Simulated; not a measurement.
Step 9 of a relaxation of a melt-quenched model of amorphous In$_{24}$O$_{37}$Ag$_{2}$. It is a model cell: composition and starting density were chosen by hand, and all elements were melted together.

```
Ag2In24O37
1.0
    9.67136    -0.19156    -0.09931
   -0.19156     9.87393    -0.13444
   -0.09931    -0.13444     9.41328
In O Ag
24 37 2
Direct
  0.32392   0.98734   0.17239
  0.97771   0.85187   0.18805
  0.51633   0.54514   0.93597
  0.75006   0.12983   0.21177
  0.73126   0.53501   0.21116
  0.32783   0.21946   0.52873
  0.84491   0.35424   0.94832
  0.85002   0.71920   0.48554
  0.99443   0.08022   0.46339
  0.95937   0.69288   0.84753
  0.31279   0.65189   0.20167
  0.33604   0.54147   0.61608
  0.50830   0.13442   0.93004
  0.03580   0.49655   0.33965
  0.59940   0.78005   0.68468
  0.06802   0.02478   0.84848
  0.71132   0.09981   0.64066
  0.21764   0.83346   0.52294
  0.64706   0.40309   0.57208
  0.30950   0.80028   0.87813
  0.20377   0.39615   0.91527
  0.98672   0.35555   0.63748
  0.09364   0.24795   0.19043
  0.59103   0.84425   0.32511
  0.75856   0.89885   0.20704
  0.73200   0.53977   0.98628
  0.48209   0.74330   0.01791
  0.29739   0.01721   0.93674
  0.71861   0.18676   0.99769
  0.94629   0.10561   0.68275
  0.28747   0.17596   0.27236
  0.00479   0.48544   0.84605
  0.93434   0.87720   0.96427
  0.20828   0.61776   0.44430
  0.52997   0.05723   0.15660
  0.65641   0.64618   0.39018
  0.54716   0.55139   0.70154
  0.91975   0.65347   0.25422
  0.12083   0.82218   0.75281
  0.80377   0.71717   0.70172
  0.87320   0.36215   0.18872
  0.06318   0.22735   0.96230
  0.41747   0.32895   0.97889
  0.17833   0.46447   0.15654
  0.30264   0.57864   0.86005
  0.78527   0.31626   0.72132
  0.49437   0.53023   0.17250
  0.77967   0.16777   0.43412
  0.21730   0.35760   0.68077
  0.08264   0.29677   0.42922
  0.44463   0.39226   0.44448
  0.68374   0.90074   0.52303
  0.59664   0.97884   0.79624
  0.98101   0.07001   0.23053
  0.37524   0.83706   0.33385
  0.01055   0.86103   0.43109
  0.87740   0.49655   0.50609
  0.20719   0.04553   0.54378
  0.38191   0.76757   0.65706
  0.52194   0.21446   0.64702
  0.18853   0.80813   0.11376
  0.42162   0.34147   0.21757
  0.69125   0.87361   0.98081
```

Calculation: PBE, scalar-relativistic without spin-orbit coupling (plane waves to 420 eV, PAW). Sampling: the zone centre alone; Fermi-Dirac width 0.02 eV; no spin polarisation.

### Question
List the forces that the calculation returns.

### Answer

```tsv
atom	Fx	Fy	Fz
In1	0.10	-0.09	-0.05
In2	0.00	0.05	0.00
In3	0.22	-0.87	-0.22
In4	0.00	-0.03	-0.02
In5	-0.12	0.07	0.01
In6	0.05	0.11	0.02
In7	0.02	0.07	-0.04
In8	-0.03	0.02	0.05
In9	0.03	-0.05	-0.06
In10	-0.03	-0.02	-0.02
In11	-0.14	-0.11	0.50
In12	-0.06	-0.03	0.00
In13	-0.05	0.04	-0.08
In14	0.09	-0.04	0.02
In15	-0.01	-0.01	0.03
In16	0.04	0.00	0.04
In17	-0.06	-0.03	0.00
In18	0.00	0.08	0.00
In19	-0.13	-0.01	-0.01
In20	-0.12	0.09	0.12
In21	-0.02	-0.12	0.04
In22	0.13	0.00	0.07
In23	-0.07	0.00	-0.08
In24	-0.16	0.04	-0.01
O25	0.11	0.06	0.03
O26	0.06	-0.11	0.02
O27	-0.20	1.05	0.09
O28	-0.02	-0.07	-0.02
O29	0.03	0.02	0.00
O30	-0.04	0.02	0.01
O31	0.07	0.06	0.03
O32	-0.04	-0.01	0.03
O33	0.10	0.04	-0.02
O34	0.00	-0.01	-0.16
O35	0.00	-0.01	-0.01
O36	0.05	0.00	-0.05
O37	0.02	0.03	-0.01
O38	0.02	-0.03	-0.01
O39	0.01	0.00	-0.05
O40	0.04	0.02	0.00
O41	-0.01	0.02	0.03
O42	0.01	-0.06	0.00
O43	-0.10	-0.05	0.05
O44	0.01	-0.04	-0.04
O45	0.05	0.11	-0.16
O46	-0.06	0.00	-0.02
O47	0.04	-0.04	-0.04
O48	0.01	0.03	0.03
O49	0.00	-0.01	-0.04
O50	-0.06	0.04	-0.03
O51	0.00	-0.05	0.08
O52	0.06	0.01	0.02
O53	0.11	-0.04	0.01
O54	0.07	-0.01	0.00
O55	0.01	0.03	-0.01
O56	0.02	-0.04	-0.01
O57	0.10	0.04	0.00
O58	-0.04	-0.04	0.02
O59	0.05	-0.01	0.03
O60	0.02	-0.06	0.10
O61	0.05	-0.11	-0.09
Ag62	-0.07	0.08	-0.04
Ag63	-0.13	0.00	-0.10
```
(forces in eV/Å)
